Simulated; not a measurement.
Cell and atoms of molten Ge-Sb-Te (Ge₂₈Sb₂₈Te₇₀): The frame is taken from the liquid, at a set temperature of 1100 K (mean kinetic temperature of the stretch 1073 K), run with the CHGNet potential and a short-range wall. The volume is set by the preparation, not predicted. It is a model cell: composition and starting density were chosen by hand, and all elements were melted together. Levels lie close to the Fermi energy in this frame, and no moments were tried. The stretch lasted under a few ps.

```yaml
crystal:
  lattice:
    - [15.98781, 0.00000, 0.00000]
    - [0.00000, 15.98781, 0.00000]
    - [0.00000, 0.00000, 15.98781]
  atoms:
    - { symbol: Ge, position: [0.05896, 0.55583, 0.22704] }
    - { symbol: Ge, position: [0.24266, 0.29256, 0.54041] }
    - { symbol: Ge, position: [0.42660, 0.41205, 0.73782] }
    - { symbol: Ge, position: [0.39885, 0.27678, 0.56819] }
    - { symbol: Ge, position: [0.33122, 0.14561, 0.61433] }
    - { symbol: Ge, position: [0.50617, 0.22647, 0.48929] }
    - { symbol: Ge, position: [0.83213, 0.20660, 0.14258] }
    - { symbol: Ge, position: [0.80678, 0.89034, 0.27940] }
    - { symbol: Ge, position: [0.81966, 0.42107, 0.00483] }
    - { symbol: Ge, position: [0.79774, 0.40473, 0.27128] }
    - { symbol: Ge, position: [0.72087, 0.09066, 0.81494] }
    - { symbol: Ge, position: [0.81941, 0.73082, 0.53289] }
    - { symbol: Ge, position: [0.03683, 0.98786, 0.52813] }
    - { symbol: Ge, position: [0.31747, 0.88962, 0.61452] }
    - { symbol: Ge, position: [0.34805, 0.95049, 0.14264] }
    - { symbol: Ge, position: [0.94915, 0.34616, 0.68823] }
    - { symbol: Ge, position: [0.30004, 0.73267, 0.67776] }
    - { symbol: Ge, position: [0.74030, 0.23327, 0.39885] }
    - { symbol: Ge, position: [0.54376, 0.93805, 0.74942] }
    - { symbol: Ge, position: [0.18226, 0.64996, 0.73149] }
    - { symbol: Ge, position: [0.59261, 0.17462, 0.10240] }
    - { symbol: Ge, position: [0.05948, 0.54899, 0.93330] }
    - { symbol: Ge, position: [0.14502, 0.12678, 0.74439] }
    - { symbol: Ge, position: [0.19069, 0.47854, 0.96992] }
    - { symbol: Ge, position: [0.54015, 0.50943, 0.20100] }
    - { symbol: Ge, position: [0.57522, 0.46520, 0.82307] }
    - { symbol: Ge, position: [0.66713, 0.98233, 0.64477] }
    - { symbol: Ge, position: [0.54608, 0.34444, 0.12393] }
    - { symbol: Sb, position: [0.17081, 0.01891, 0.43198] }
    - { symbol: Sb, position: [0.07254, 0.88700, 0.28728] }
    - { symbol: Sb, position: [0.95048, 0.90942, 0.14299] }
    - { symbol: Sb, position: [0.88577, 0.65663, 0.69624] }
    - { symbol: Sb, position: [0.58280, 0.31675, 0.75856] }
    - { symbol: Sb, position: [0.99433, 0.14200, 0.58126] }
    - { symbol: Sb, position: [0.52724, 0.73183, 0.14080] }
    - { symbol: Sb, position: [0.31106, 0.01791, 0.30396] }
    - { symbol: Sb, position: [0.38277, 0.24231, 0.91888] }
    - { symbol: Sb, position: [0.69443, 0.27521, 0.23359] }
    - { symbol: Sb, position: [0.34657, 0.65691, 0.93268] }
    - { symbol: Sb, position: [0.29466, 0.19621, 0.09111] }
    - { symbol: Sb, position: [0.52368, 0.76344, 0.62134] }
    - { symbol: Sb, position: [0.70066, 0.31645, 0.62079] }
    - { symbol: Sb, position: [0.63541, 0.39327, 0.99154] }
    - { symbol: Sb, position: [0.13647, 0.79422, 0.73565] }
    - { symbol: Sb, position: [0.71700, 0.57564, 0.52962] }
    - { symbol: Sb, position: [0.94687, 0.32464, 0.19955] }
    - { symbol: Sb, position: [0.43513, 0.37143, 0.38285] }
    - { symbol: Sb, position: [0.88438, 0.74509, 0.31788] }
    - { symbol: Sb, position: [0.08677, 0.95474, 0.80083] }
    - { symbol: Sb, position: [0.15469, 0.87734, 0.54538] }
    - { symbol: Sb, position: [0.19828, 0.88520, 0.04349] }
    - { symbol: Sb, position: [0.41924, 0.66326, 0.34144] }
    - { symbol: Sb, position: [0.70051, 0.84774, 0.98576] }
    - { symbol: Sb, position: [0.18941, 0.61634, 0.39492] }
    - { symbol: Sb, position: [0.71227, 0.71169, 0.87453] }
    - { symbol: Sb, position: [0.07005, 0.16134, 0.87608] }
    - { symbol: Te, position: [0.29466, 0.47842, 0.35907] }
    - { symbol: Te, position: [0.34903, 0.70397, 0.51484] }
    - { symbol: Te, position: [0.92635, 0.30332, 0.98963] }
    - { symbol: Te, position: [0.15149, 0.20383, 0.43725] }
    - { symbol: Te, position: [0.93573, 0.93202, 0.39616] }
    - { symbol: Te, position: [0.89636, 0.54428, 0.32852] }
    - { symbol: Te, position: [0.50820, 0.15670, 0.32226] }
    - { symbol: Te, position: [0.67128, 0.73955, 0.22064] }
    - { symbol: Te, position: [0.07475, 0.39103, 0.31744] }
    - { symbol: Te, position: [0.49270, 0.60407, 0.50883] }
    - { symbol: Te, position: [0.36428, 0.82324, 0.98637] }
    - { symbol: Te, position: [0.30175, 0.83782, 0.80401] }
    - { symbol: Te, position: [0.43339, 0.08846, 0.10020] }
    - { symbol: Te, position: [0.54550, 0.94583, 0.02626] }
    - { symbol: Te, position: [0.22398, 0.68023, 0.13757] }
    - { symbol: Te, position: [0.88239, 0.68500, 0.86657] }
    - { symbol: Te, position: [0.79681, 0.11165, 0.54344] }
    - { symbol: Te, position: [0.19126, 0.23232, 0.27641] }
    - { symbol: Te, position: [0.45216, 0.40354, 0.94782] }
    - { symbol: Te, position: [0.10844, 0.29389, 0.10792] }
    - { symbol: Te, position: [0.29565, 0.28369, 0.77311] }
    - { symbol: Te, position: [0.98278, 0.54842, 0.07659] }
    - { symbol: Te, position: [0.06112, 0.73529, 0.16694] }
    - { symbol: Te, position: [0.38075, 0.00666, 0.50656] }
    - { symbol: Te, position: [0.39122, 0.84307, 0.30759] }
    - { symbol: Te, position: [0.05276, 0.59248, 0.64047] }
    - { symbol: Te, position: [0.45741, 0.04780, 0.83191] }
    - { symbol: Te, position: [0.22596, 0.42368, 0.10743] }
    - { symbol: Te, position: [0.73259, 0.92274, 0.81498] }
    - { symbol: Te, position: [0.11918, 0.27880, 0.69551] }
    - { symbol: Te, position: [0.72601, 0.94838, 0.10923] }
    - { symbol: Te, position: [0.51441, 0.61052, 0.71918] }
    - { symbol: Te, position: [0.90024, 0.11983, 0.76946] }
    - { symbol: Te, position: [0.54116, 0.75783, 0.81294] }
    - { symbol: Te, position: [0.80071, 0.27345, 0.75507] }
    - { symbol: Te, position: [0.60517, 0.00249, 0.27100] }
    - { symbol: Te, position: [0.03453, 0.68808, 0.43353] }
    - { symbol: Te, position: [0.77429, 0.10197, 0.00152] }
    - { symbol: Te, position: [0.27127, 0.01711, 0.72003] }
    - { symbol: Te, position: [0.34401, 0.46218, 0.61467] }
    - { symbol: Te, position: [0.82517, 0.44621, 0.44490] }
    - { symbol: Te, position: [0.52743, 0.82638, 0.41478] }
    - { symbol: Te, position: [0.15697, 0.32585, 0.89974] }
    - { symbol: Te, position: [0.94859, 0.09234, 0.13985] }
    - { symbol: Te, position: [0.85701, 0.77972, 0.07922] }
    - { symbol: Te, position: [0.91910, 0.85302, 0.60184] }
    - { symbol: Te, position: [0.49325, 0.16563, 0.69158] }
    - { symbol: Te, position: [0.17191, 0.03729, 0.16933] }
    - { symbol: Te, position: [0.67060, 0.55517, 0.13374] }
    - { symbol: Te, position: [0.95779, 0.47521, 0.83523] }
    - { symbol: Te, position: [0.19427, 0.80682, 0.38628] }
    - { symbol: Te, position: [0.17016, 0.47570, 0.53099] }
    - { symbol: Te, position: [0.91968, 0.88804, 0.80513] }
    - { symbol: Te, position: [0.26634, 0.52024, 0.83674] }
    - { symbol: Te, position: [0.61518, 0.06945, 0.52085] }
    - { symbol: Te, position: [0.39885, 0.31343, 0.21777] }
    - { symbol: Te, position: [0.60739, 0.36009, 0.44905] }
    - { symbol: Te, position: [0.11511, 0.75107, 0.94458] }
    - { symbol: Te, position: [0.73366, 0.52484, 0.86422] }
    - { symbol: Te, position: [0.74826, 0.08452, 0.31856] }
    - { symbol: Te, position: [0.40492, 0.59189, 0.14156] }
    - { symbol: Te, position: [0.92872, 0.18427, 0.34267] }
    - { symbol: Te, position: [0.58151, 0.15076, 0.93697] }
    - { symbol: Te, position: [0.26229, 0.10411, 0.93429] }
    - { symbol: Te, position: [0.63650, 0.57076, 0.35147] }
    - { symbol: Te, position: [0.51661, 0.64063, 0.96641] }
    - { symbol: Te, position: [0.93863, 0.29579, 0.50090] }
    - { symbol: Te, position: [0.66486, 0.83745, 0.52763] }
    - { symbol: Te, position: [0.75944, 0.49363, 0.67664] }
    - { symbol: Te, position: [0.00525, 0.03499, 0.97352] }
```

Computed with PBE, scalar-relativistic without spin-orbit coupling, PAW (unnamed code default set, large-core Te) (plane waves to 420 eV). Sampling: the zone centre alone; Fermi-Dirac width 0.1 eV; no spin polarisation. One k-point is coarse where levels lie close to the Fermi energy, as here: forces can move by some tenths of an eV/Å on a denser mesh.

**Question.** What static pressure (without the ions' kinetic part) does the frame have on this sampling and cutoff?

**Answer.** 2.39 GPa

**Question.** Give the DFT forces beside those of the CHGNet potential, and the mean absolute difference of the components.

**Answer.** 
```csv
atom,Fx,Fy,Fz,Fx CHGNet,Fy CHGNet,Fz CHGNet
Ge1,0.48,0.10,0.45,0.15,-0.30,0.28
Ge2,-0.46,0.55,0.70,0.17,0.75,0.39
Ge3,0.17,-0.68,1.15,0.20,-0.42,0.42
Ge4,-0.80,1.94,0.90,-0.92,1.09,0.71
Ge5,-0.21,-1.33,0.07,0.01,-0.68,-0.23
Ge6,2.10,-1.14,-1.69,1.51,-1.03,-1.49
Ge7,-0.54,0.35,-0.59,-0.48,0.17,-0.44
Ge8,0.11,0.60,-0.49,-0.02,-0.12,0.02
Ge9,-0.04,0.57,0.12,-0.36,0.22,-0.12
Ge10,0.21,0.67,-0.12,0.16,0.10,-0.15
Ge11,0.39,0.47,0.15,0.29,0.43,0.49
Ge12,-0.19,0.18,-0.49,0.04,0.08,0.21
Ge13,-1.33,0.12,0.10,-0.77,0.26,0.46
Ge14,0.03,0.31,-0.48,0.14,0.19,-0.52
Ge15,-0.30,-0.54,0.20,-0.46,-0.31,0.25
Ge16,-0.05,0.34,-0.24,-0.17,0.14,0.02
Ge17,0.93,-0.45,-0.72,0.62,-0.43,-0.34
Ge18,0.53,0.37,0.46,0.22,-0.15,0.19
Ge19,0.67,-0.58,-0.21,0.01,-0.41,-0.10
Ge20,-0.06,-3.01,0.37,0.15,-2.61,0.20
Ge21,0.07,0.22,0.45,0.16,0.30,0.18
Ge22,0.45,1.12,0.21,0.28,0.65,-0.10
Ge23,0.28,-1.17,-1.61,0.19,-1.04,-1.05
Ge24,-0.74,0.00,-1.16,-0.71,-0.14,-0.40
Ge25,-0.77,-1.43,1.22,-0.44,-0.57,0.87
Ge26,-0.03,1.17,0.49,-0.11,0.61,0.33
Ge27,0.25,-0.42,0.47,0.20,-0.20,0.10
Ge28,-0.13,-0.20,1.13,-0.01,-0.27,0.22
Sb29,0.58,0.17,-0.67,0.75,0.30,-0.38
Sb30,-0.11,0.71,-0.40,-0.23,0.22,-0.67
Sb31,-0.24,0.09,0.08,0.15,-0.32,0.03
Sb32,-0.08,-0.11,-0.81,0.24,-0.01,-0.74
Sb33,0.08,-0.97,-0.33,-0.25,-0.73,-0.42
Sb34,-0.25,0.36,0.58,-0.73,0.21,0.25
Sb35,-1.38,0.75,-0.92,-0.97,-0.02,-0.75
Sb36,-0.03,0.59,0.21,-0.17,-0.07,-0.01
Sb37,0.59,-0.64,0.66,0.20,-0.18,0.27
Sb38,-0.72,-0.07,-0.56,-0.43,0.06,-0.35
Sb39,-0.60,-0.28,0.35,-0.36,-0.16,0.05
Sb40,-0.58,0.18,-0.43,-0.56,0.37,0.12
Sb41,-0.24,0.47,-0.59,0.20,-0.06,-0.23
Sb42,-0.24,0.13,-0.52,-0.29,0.24,-0.49
Sb43,0.78,0.39,-0.08,0.30,0.03,-0.05
Sb44,-1.19,2.08,0.29,-1.44,1.72,0.23
Sb45,-0.40,0.41,-0.92,-0.19,0.30,-0.79
Sb46,0.06,0.12,0.86,0.29,0.11,0.52
Sb47,-0.07,-0.07,0.24,0.12,-0.13,-0.05
Sb48,0.40,-0.62,0.58,0.25,-0.19,0.37
Sb49,-0.61,0.34,0.36,-0.59,0.35,0.24
Sb50,0.66,-0.97,0.97,0.47,-0.45,0.83
Sb51,-0.06,-0.42,-0.46,-0.23,-0.47,-0.07
Sb52,0.24,-0.22,0.10,0.29,-0.01,0.32
Sb53,-0.59,-0.78,-1.23,-0.74,-1.21,-1.33
Sb54,0.05,0.04,0.17,-0.21,-0.14,0.21
Sb55,-0.29,-1.22,-0.53,-0.60,-0.95,-0.66
Sb56,-0.80,0.79,1.60,-0.64,0.76,1.19
Te57,0.34,-0.35,-0.46,0.24,-0.04,-0.17
Te58,-1.03,0.04,-0.40,-0.39,-0.01,-0.28
Te59,-0.36,-0.72,-0.09,-0.25,-0.11,0.15
Te60,-0.51,-0.49,0.89,-0.35,-0.49,0.86
Te61,-0.13,-0.18,0.27,-0.35,-0.13,-0.19
Te62,0.65,1.40,-1.28,0.46,1.08,-1.05
Te63,-0.17,-0.16,-0.15,0.05,-0.12,0.22
Te64,1.07,0.02,0.68,0.89,0.14,0.72
Te65,0.15,0.22,-0.19,-0.28,0.43,-0.57
Te66,0.91,-0.64,-0.31,0.53,-0.23,-0.33
Te67,0.38,1.38,0.61,-0.12,0.52,0.53
Te68,0.41,0.10,0.77,0.39,0.31,0.50
Te69,0.36,0.13,0.17,0.39,-0.20,0.11
Te70,0.12,-0.43,-0.11,0.17,-0.43,0.01
Te71,0.15,0.05,0.05,-0.07,0.15,-0.11
Te72,1.16,0.31,0.59,0.87,0.16,0.21
Te73,-0.21,0.05,0.12,-0.10,0.03,0.15
Te74,0.02,0.32,-1.05,0.35,0.26,-0.96
Te75,0.12,0.77,0.10,0.23,0.17,0.29
Te76,0.24,-0.40,-0.76,-0.39,-0.39,0.08
Te77,0.47,0.33,-0.47,0.32,0.20,-0.15
Te78,-1.00,-0.39,0.28,-0.71,-0.35,0.21
Te79,-0.44,-0.01,0.17,0.21,-0.01,0.35
Te80,0.38,0.55,-0.22,-0.39,0.20,0.05
Te81,-0.71,0.07,-1.16,-0.18,0.18,-0.70
Te82,0.28,-0.23,-0.23,-0.29,0.03,0.08
Te83,-0.14,-0.23,0.15,0.22,-0.01,0.05
Te84,0.96,0.01,2.02,0.70,-0.02,1.16
Te85,-0.74,-0.41,0.09,-0.07,0.05,-0.46
Te86,-0.72,1.08,-1.20,-0.35,1.05,-0.98
Te87,0.06,2.20,2.20,0.46,2.25,2.31
Te88,-0.19,-0.99,-0.13,0.02,-0.51,-0.07
Te89,-0.18,-0.33,-0.02,-0.01,-0.13,-0.24
Te90,-0.58,1.27,0.18,0.02,0.87,-0.23
Te91,0.95,-0.05,0.95,0.31,0.05,0.50
Te92,-0.60,0.35,0.12,-0.53,0.35,0.16
Te93,-1.12,-0.08,0.19,-0.72,0.10,-0.17
Te94,-0.22,0.41,0.01,-0.21,0.35,-0.25
Te95,0.56,-0.01,0.13,-0.06,0.01,-0.05
Te96,-0.46,0.69,-1.06,-0.56,-0.02,-0.71
Te97,-0.42,-0.82,1.00,-0.33,-0.41,0.76
Te98,0.09,0.07,-0.20,0.21,-0.19,0.12
Te99,-0.07,0.46,0.42,-0.02,0.16,0.21
Te100,0.79,0.17,0.64,0.31,0.06,0.43
Te101,-0.25,-0.88,-0.40,-0.03,-0.31,-0.17
Te102,0.00,-0.16,0.57,-0.30,-0.37,0.19
Te103,-0.51,-0.30,-0.08,0.04,0.23,-0.03
Te104,0.47,0.02,0.36,0.61,-0.61,0.12
Te105,1.55,0.06,-1.37,1.13,0.16,-0.65
Te106,-0.48,-0.65,-0.45,0.00,-0.69,-0.65
Te107,0.66,-0.38,0.09,0.34,-0.25,-0.36
Te108,-0.14,-0.03,-0.24,0.16,-0.14,0.01
Te109,0.63,0.40,-0.50,0.51,0.17,-0.12
Te110,0.57,-0.26,-1.02,0.54,0.56,-0.95
Te111,-0.24,0.68,-0.88,0.01,0.47,-0.11
Te112,0.13,-0.07,-0.26,0.20,-0.07,-0.16
Te113,-0.10,0.05,-0.08,0.07,-0.11,0.33
Te114,-0.16,-0.17,-0.32,0.42,0.36,0.21
Te115,-0.21,-0.10,0.72,-0.17,-0.26,0.57
Te116,0.62,-0.86,-0.60,0.28,-0.17,-0.13
Te117,-0.21,-0.05,0.34,-0.24,0.11,0.28
Te118,-0.51,0.25,-0.17,-0.27,0.51,-0.08
Te119,0.43,0.27,-0.46,0.43,0.21,-0.27
Te120,-0.74,-0.61,0.28,-0.13,-0.09,0.33
Te121,-0.42,-0.10,-0.06,-0.10,0.03,0.17
Te122,0.61,-0.23,0.14,0.37,-0.05,0.43
Te123,-0.10,0.00,0.44,0.15,-0.09,0.55
Te124,1.33,-0.18,0.98,0.52,-0.12,0.25
Te125,0.55,-0.33,0.10,0.14,0.04,-0.26
Te126,-0.05,-1.25,0.12,0.04,-0.76,-0.06
```
(forces in eV/Å)
Mean absolute difference 0.266 eV/Å against an r.m.s. DFT component of 0.65 eV/Å.
